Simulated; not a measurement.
## cubic ZrO2 (1 1 1) on wurtzite GaN (1 0 0) (film strained to the substrate, faces as cut)

A periodic stack without vacuum, cubic ZrO2 (1 1 1) on wurtzite GaN (1 0 0) (film strained to the substrate, faces as cut): substrate slab Ga20N20, film O24Zr12, surface cells [[1, 1], [-2, 0]] and [[-1, 2], [-1, -1]], film strained by -3.4 and +2.7 %, faces GaN/GaN and O/O as cut (like faces can put a slab off its formula).

The start was prepared with a machine-learned potential, and the result is one local minimum, with the in-plane cell held and forces under 0.04 eV/Å; the film can end far from its bulk form.

The numbers are results of PBE (plane waves to 420 eV, PAW), not measurements. No spin–orbit coupling; PBE gaps are too small against experiment. Its k-point mesh 5×4×1, Fermi–Dirac width 0.05 eV.

| Property | Result |
|---|---|
| interface area | 33.8 Å² |
| period | 27.46 Å |
| gaps between the outermost planes at the two interfaces | 1.73 and 1.76 Å |
| Ga–Zr contacts across the interfaces within 1.22 times the sum of covalent radii | 8, mean 3.34 Å |
| Ga–O contacts across the interfaces within 1.22 times the sum of covalent radii | 4, mean 1.99 Å |
| N–Zr contacts across the interfaces within 1.22 times the sum of covalent radii | 2, mean 2.10 Å |
| spin-polarised check at this geometry | falls back to no moment |

```xyz
76
Lattice="6.1516 0.0003 -0.0827 -3.3671 5.4856 0.0875 -2.7801 -0.0335 27.4962" Properties=species:S:1:pos:R:3 pbc="T T T"
Ga     1.2615     2.4715     2.1841
Ga     2.8817    -0.1602     2.1573
Ga    -1.8106     2.5984     1.4145
Ga    -0.1595    -0.1597     1.3598
N      2.9043     3.5679     2.1828
N      4.5743     0.8604     2.1511
N      1.4794     0.7922     1.2916
N     -0.1141     3.6089     1.3180
Ga     0.4344     3.8914     5.0203
Ga     2.1111     1.1455     4.9750
Ga    -2.6542     3.9068     4.1408
Ga    -0.9700     1.1702     4.1018
N      2.1146     4.9330     4.9988
N      3.7929     2.1876     4.9620
N      0.7115     2.1973     4.0782
N     -0.9658     4.9238     4.1294
Ga     2.9987    -0.2444     7.7426
Ga     1.3154     2.5006     7.7840
Ga    -0.0923    -0.2327     6.8536
Ga    -1.7763     2.5109     6.8998
N      4.6785     0.7926     7.7240
N      2.9959     3.5384     7.7668
N     -0.0903     3.5396     6.8886
N      1.5927     0.7965     6.8432
Ga     2.1999     1.1097    10.5378
Ga     0.5231     3.8443    10.5867
Ga    -0.9022     1.1126     9.6646
Ga    -2.5798     3.8627     9.7085
N     -2.2787     2.1540    10.6085
N     -3.9547     4.8823    10.6603
N     -0.8889     4.8868     9.7016
N      0.7874     2.1419     9.6470
Ga     1.4689     2.4657    13.2789
Ga     3.0988    -0.2854    13.2224
Ga    -1.6776     2.4145    12.4843
Ga    -0.0697    -0.2175    12.4561
N     -3.0285     3.5367    13.4195
N     -1.4604     0.7395    13.3621
N      1.6504     0.7510    12.4135
N      0.0040     3.4544    12.4740
O     -0.9217     4.6750    15.1318
O      1.6600     2.2880    15.2270
O     -3.7750     5.3000    16.1021
O     -1.5520     5.9668    17.5734
O      0.6743     3.6727    17.3226
O     -1.7487     2.0859    16.4542
O      0.1400     1.8166    18.8554
O      0.7785     5.7970    18.6383
O     -2.8736     3.7488    18.6817
O     -0.6697     4.0027    20.0920
O      2.3246     1.8410    20.1609
O     -3.8131     5.1960    20.6408
O     -1.6939     5.4674    21.9950
O      1.2873     3.3527    22.0322
O     -1.7327     2.1747    21.5852
O     -0.1085     1.5642    23.4521
O      0.5107     5.5465    23.3019
O     -2.6822     3.5678    23.5524
O     -0.1335     3.6915    24.8048
O      2.1632     1.2960    24.5825
O     -3.7693     5.2631    25.7645
O     -1.0042     4.9831    27.0372
O      1.5182     2.6768    26.8856
O     -1.7641     2.0344    26.1197
Zr     0.3719     1.6928    16.6810
Zr     0.2895     5.5618    16.6260
Zr    -2.7340     3.6850    15.4940
Zr    -2.0129     5.5582    19.6673
Zr     1.2525     3.7360    19.3360
Zr    -1.8303     2.1998    19.5436
Zr    -0.6383     3.6291    22.7788
Zr     2.6226     1.7818    22.4893
Zr    -3.7011     5.1334    22.6863
Zr     0.3044     1.7932    25.4686
Zr     0.2380     5.6252    25.5050
Zr    -2.7196     3.7024    26.7275
```
